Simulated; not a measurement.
Carrier properties of GaP (Imm2)

Input:

```
CELL_PARAMETERS angstrom
      0.00939     2.73501     2.71814
      2.73501     0.00939     2.71814
      2.74440     2.74440     0.00000
ATOMIC_POSITIONS crystal
  Ga 0.00046 0.00046 0.99954
  P  0.24954 0.24954 0.25046
```

Calculation: r2SCAN with spin-orbit coupling, rigid bands (plane waves, PAW). Condition of this run: uniaxial stress along [110] of -1 GPa (compression positive) (the target of the relaxation). Cell: cell and atoms relaxed with r2SCAN, then loaded as said.

| Property | Result |
|---|---|
| band gap | 1.77 eV |
| electron conductivity mass (300 K, dilute) | 0.26 (x), 0.26 (y), 0.81 (z) mₑ |
| hole conductivity mass (300 K, dilute) | 0.48 (x), 0.48 (y), 0.45 (z) mₑ |
| effective density of states N_c (300 K) | 1.6e19 cm⁻³ |
| effective density of states N_v (300 K) | 1.4e19 cm⁻³ |
| density-of-states mass, electrons | 0.74 mₑ |
| density-of-states mass, holes | 0.68 mₑ |
| Seebeck coefficient, n-type 1e19 cm⁻³, 300 K | -304 μV/K |
| Seebeck coefficient, p-type 1e19 cm⁻³, 300 K | 309 μV/K |
| best p-type power factor at 300 K for τ = 10 fs (best axis; densities from 1e16 to 1e21 cm⁻³ tried, whether or not they can be reached) | 14.4 μW/(cm·K²) at 3e20 cm⁻³ |

x, y and z are the cubic axes of the strained zinc-blende cell, not the principal axes in the xy plane: along [110], the stress axis, electrons are lighter and holes heavier than along [1-10].

Rigid bands; masses and Seebeck coefficients take one relaxation time τ for all states and one kind of carrier; polarons and phonon drag are left out.
